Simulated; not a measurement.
## TlBiS2: uniaxial strain ε_xx = +2.40 %

The parent structure is TlBiS2 (space group R-3m, No. 166; a = 4.1572 Å, c = 22.3342 Å (hexagonal axes)). Axes: x lies along a and z along c of the hexagonal cell.

The change: the cell is stretched by 2.40 % along x with no lateral relaxation; the atoms relax in the strained cell.

Calculations: PBE/PAW, without spin-orbit coupling. Settings: 9×9×9 k-points, 0.05 eV Fermi–Dirac smearing.

* **Volume per atom**: 28.52 Å³ (base 27.86 Å³)
* **Space group**: C2/m (No. 12) (base R-3m (No. 166))
* **Energy relative to the base (free energy F)**: +3.7 meV/atom
* **Pressure (mean of the normal stresses, compression positive)**: -0.95 GPa (base 0.00 GPa)
* **Band gap**: 0.51 eV (base 0.50 eV)
* **Gap character**: direct at Γ (base direct at Γ)
* **Electron mass**: 0.15 mₑ along x, 0.16 mₑ along y, 0.24 mₑ along z (at Γ) (base 0.21 mₑ along c, 0.15 mₑ across (at Γ))
* **Hole mass**: 0.26 mₑ along x, 0.22 mₑ along y, 0.31 mₑ along z (at Γ) (base 0.25 mₑ along c, 0.23 mₑ across (at Γ))
* **Valence-band top at Γ (three highest levels, from the VBM)**: 0.00, -1.31, -1.38 eV (base 0.00, -1.44, -1.44 eV)
* **Largest internal atomic displacement**: 0.020 Å
* **Stress (xx, yy, zz, yz, xz, xy; compression positive)**: (-1.74, -0.51, -0.59, -0.22, 0.00, 0.00) GPa

Cost of the whole job for the changed cell (relaxation, final SCF and bands): around 80 core-seconds (rough).

With Bi and Tl present, leaving out spin-orbit coupling can change the band edges. Effective masses come from finite differences of ±0.01 Å⁻¹. Whether these cells are dynamically stable was not tested. Labels are those of the standard path for the cell's own space group.
